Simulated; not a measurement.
Base system: MoN in the rock salt structure (space group Fm-3m, No. 225; a = 4.2938 Å; a model cell, its experimental status unchecked; relaxed with 0.1 eV smearing). Axes: x, y, z lie along the cube axes.

Computed with PBEsol, spin-orbit coupling left out.

Strains are applied to the cell and any free atomic positions relax; under biaxial strain the out-of-plane vector relaxes too.

One change was made to it. Results:

The volume per atom rises by 0.04 Å³, from 9.90 Å³ to 9.94 Å³; the energy grows by 1.4 meV/atom.

### Question
What was done to the base?
A. biaxial strain +1.28 %, plane normal [001], relaxed out of plane
B. strain tensor (xx, yy, zz, yz, xz, xy) = (+0.81, +1.73, −0.17, +0.59, +0.02, +1.48) %
C. biaxial strain +1.29 %, plane normal [001], relaxed out of plane
D. biaxial strain +1.24 %, plane normal [110], relaxed out of plane

### Answer
D, biaxial strain +1.24 %, plane normal [110], relaxed out of plane. For comparison, the energy relative to the base in the other runs: strain tensor (xx, yy, zz, yz, xz, xy) = (+0.81, +1.73, −0.17, +0.59, +0.02, +1.48) % gives +6.2 meV/atom; biaxial strain +1.28 %, plane normal [001], relaxed out of plane gives +6.9 meV/atom; biaxial strain +1.29 %, plane normal [001], relaxed out of plane gives +7.0 meV/atom.

A biaxial case was relaxed in a doubled cell and then solved in the primitive one. Stability against distortions was not tested. All final runs are without spin polarisation. An odd electron count without spin: MoN.
